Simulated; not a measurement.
PBE against PBEsol: AlAs, Al → Co

The parent structure is AlAs in the zinc blende structure (space group F-43m, No. 216; a = 5.728 Å).

(Cell as relaxed with PBE.)

Levels (PAW): PBE (420 eV, no spin-orbit coupling); PBEsol (420 eV, without spin-orbit coupling).

Each level relaxes its own structure.

```
base                         PBE       PBEsol
-------------------  -----------  -----------
volume per atom         23.50 Å³     22.84 Å³
lattice parameter a  10.825 bohr  10.724 bohr
band gap                 1.50 eV      1.34 eV
```

The change: every Al is replaced by Co; the structure is relaxed again.

| quantity | PBE | PBEsol |
|---|---|---|
| band gap | zero | (withheld) |
| volume per atom | 17.93 Å³ | (withheld) |

Task: Predict the PBEsol column.

Result: 
- band gap, PBEsol: zero
- volume per atom, PBEsol: 17.16 Å³

PBE's volume per atom lies 0.77 Å³ above PBEsol's (4.5 %); the two agree on the band gap. Neither level is exact; PBEsol is the comparison here, not a measurement.

No phonon test of stability was made. As relaxed here, CoAs is a hypothetical phase, not in the database extracts checked. Starting moments died away, wholly or in part, for Al → Co; another magnetic solution may exist. All final runs are without spin polarisation.
